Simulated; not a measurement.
A 96-atom cell of C on the Ga site (broken-bond start) in wurtzite GaN, charge +1, off equilibrium (a step of a relaxation). Level of theory: PBE, PAW (plane waves to 420 eV). 2×2×2 shifted k-points, no spin polarisation. The relaxation began from the geometry relaxed at the charge before, with small random moves. Other starts of this defect can end lower.

```
96
Lattice="9.655 0.000 0.000 0.000 11.149 0.000 0.000 0.000 10.486" Properties=species:S:1:pos:R:3 pbc="T T T"
C      0.001     1.363     5.396
Ga     0.000     3.756     2.662
Ga     1.522     0.960     2.652
Ga     1.567     4.632     5.186
N      0.000     1.903     1.928
N      0.000     3.770     4.559
N      1.241     1.004     4.761
N      1.611     4.648     1.934
Ga     0.001     1.859    10.451
Ga     0.001     3.742     7.753
Ga     1.630     0.880     7.806
Ga     1.606     4.628    10.456
N      0.001     1.639     6.796
N      0.001     3.681     9.734
N      1.593     0.924     9.782
N      1.623     4.617     7.181
Ga     0.001     7.385     5.228
Ga     0.001     9.275     2.612
Ga     1.611     6.496     2.610
Ga     1.575    10.149     5.277
N      0.000     7.429     1.963
N      0.001     9.253     4.588
N      1.630     6.520     4.582
N      1.598    10.252     2.001
Ga     0.001     7.410    10.481
Ga     0.001     9.246     7.889
Ga     1.612     6.483     7.849
Ga     1.604    10.224    10.490
N      0.001     7.405     7.207
N      0.001     9.280     9.856
N      1.610     6.490     9.821
N      1.612    10.168     7.227
Ga     3.174     1.909     5.280
Ga     3.206     3.721     2.605
Ga     4.828     0.930     2.641
Ga     4.828     4.644     5.230
N      3.182     1.833     2.023
N      3.209     3.715     4.580
N      4.828     0.955     4.623
N      4.828     4.638     1.972
Ga     3.200     1.843    10.497
Ga     3.220     3.706     7.867
Ga     4.828     0.909     7.887
Ga     4.828     4.636    10.486
N      3.220     1.839     7.224
N      3.222     3.694     9.838
N      4.828     0.926     9.865
N      4.828     4.622     7.209
Ga     3.218     7.439     5.234
Ga     3.215     9.304     2.620
Ga     4.828     6.508     2.611
Ga     4.829    10.244     5.265
N      3.217     7.446     1.974
N      3.213     9.339     4.601
N      4.829     6.514     4.589
N      4.828    10.228     1.987
Ga     3.216     7.420    10.488
Ga     3.229     9.258     7.881
Ga     4.828     6.482     7.860
Ga     4.828    10.211    10.501
N      3.223     7.414     7.212
N      3.215     9.287     9.853
N      4.828     6.493     9.836
N      4.828    10.208     7.237
Ga     6.482     1.909     5.281
Ga     6.450     3.721     2.605
Ga     8.134     0.960     2.653
Ga     8.088     4.631     5.188
N      6.475     1.834     2.023
N      6.447     3.714     4.581
N      8.415     1.004     4.762
N      8.044     4.648     1.933
Ga     6.456     1.844    10.497
Ga     6.437     3.706     7.867
Ga     8.028     0.880     7.806
Ga     8.050     4.628    10.455
N      6.437     1.839     7.224
N      6.434     3.694     9.837
N      8.063     0.925     9.782
N      8.035     4.617     7.182
Ga     6.439     7.439     5.234
Ga     6.441     9.305     2.620
Ga     8.045     6.496     2.610
Ga     8.082    10.149     5.278
N      6.439     7.446     1.974
N      6.444     9.339     4.601
N      8.027     6.520     4.582
N      8.059    10.252     2.001
Ga     6.440     7.420    10.488
Ga     6.428     9.258     7.881
Ga     8.045     6.483     7.849
Ga     8.053    10.223    10.489
N      6.434     7.414     7.212
N      6.442     9.287     9.853
N      8.046     6.490     9.821
N      8.045    10.168     7.228
```

Problem. Which atoms (counted from 1) feel the largest forces, and how much energy is released by the end of this relaxation?

Solution. 
| atom | Fx | Fy | Fz | size (eV/Å) |
|---|---|---|---|---|
| Ga2 | -0.01 | -0.08 | -0.23 | 0.25 |
| Ga4 | 0.12 | 0.00 | 0.12 | 0.17 |
| Ga68 | -0.12 | 0.01 | 0.11 | 0.16 |
Relaxation lowers the energy by 0.006 eV.
